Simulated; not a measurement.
## Convergence series on a (001) slab of SrO (cut from a parent of space group no. 225; 8 atoms in the cell)

```
CELL_PARAMETERS angstrom
      3.65402     0.00000     0.00000
     -3.65402     3.65402     0.00000
      0.00000     0.00000    23.75140
ATOMIC_POSITIONS crystal
  O  0.98596 0.98299 0.44526
  O  0.99500 0.50013 0.33518
  O  0.95810 0.97418 0.66149
  O  0.96952 0.48146 0.55443
  Sr 0.02889 0.51323 0.44561
  Sr 0.03128 0.01676 0.34034
  Sr 0.01827 0.51200 0.66302
  Sr 0.01298 0.01926 0.55466
```

Method of the run: PBE, PAW files (plane waves).

The starting cell comes from a database of computed structures (which also holds hypothetical and non-ambient phases and stackings), without a prior relaxation at this level. The slab is cut from that crystal, and its faces are unrelaxed. Its atoms were displaced at random. Spin polarisation is off, though cut faces can carry moments; a gap of a slab can lie between surface states. In the base run, forces exceed 1 eV/Å.

Held fixed: kpoints.mp_grid.grid = 10 7 1; hamiltonian.xc = pbe; hamiltonian.pseudopotentials = {kind: paw} (an earlier, softer set of the program's PAW files); scf.occupations.method = methfessel_paxton; scf.occupations.width = 0.272 eV.

ΔF is the free energy per atom less that of the last row (1e-12 eV).

```csv
scf.convergence.dr2_threshold,ΔF (meV/atom),largest force (eV/Å),gap on the mesh (eV),iterations
0.1 eV,0.57,1.029,2.152,6
0.01 eV,0.21,1.010,2.057,7
0.001 eV,0.07,1.011,2.030,8
0.0001 eV,0.00,1.016,2.064,10
1e-05 eV,0.00,1.016,2.064,10
1e-06 eV,0.00,1.016,2.063,11
1e-08 eV,0.00,1.016,2.063,13
1e-10 eV,0.00,1.016,2.063,16
1e-12 eV,0.00,1.016,2.063,18
```

Gap on the mesh within 0.01 eV of the last row: from scf.convergence.dr2_threshold = 0.0001 eV on; the one before it is off by 0.033 eV. The value it settles on is 2.063 eV at this level of theory and with the other settings as held.

Gaps are taken between levels on the mesh.

Keys are those of the program.
